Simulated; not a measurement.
**A computed series for InP: alloy series**

The parent structure is InP in the zinc blende structure (space group F-43m, No. 216; a = 5.878 Å).

The other end (x = 1) is InAs in the zinc blende structure (space group F-43m, No. 216): 28.20 Å³/atom, gap zero.

As replaces a fraction x of P; each row is one arrangement (x, atoms in the cell, starting space group or random), fully relaxed.

Levels (PAW): PBEsol (420 eV, no spin-orbit coupling); HSE06 (420 eV, scalar-relativistic without spin-orbit coupling).

Band gaps by level, all at the geometries relaxed with PBEsol:

```
case                           PBEsol    HSE06
----------------------------  -------  -------
base                          0.57 eV  1.45 eV
x(As) = 0.25, 8 atoms, P-43m  0.31 eV  1.16 eV
x(As) = 0.75, 8 atoms, Cm        zero  0.63 eV
```

Single points use the geometry relaxed with PBEsol. HSE06 gaps are upper bounds (no full band path). Each cell is one ordered arrangement of few atoms, which overstates ordering effects compared with a random alloy. No phonon test of stability was made. The final runs are not spin-polarised. Gaps under 0.05 eV, about the width of the smearing, are given as zero. A zero or small gap of InAs and In4As3P can be the functional's error rather than a property of the material.
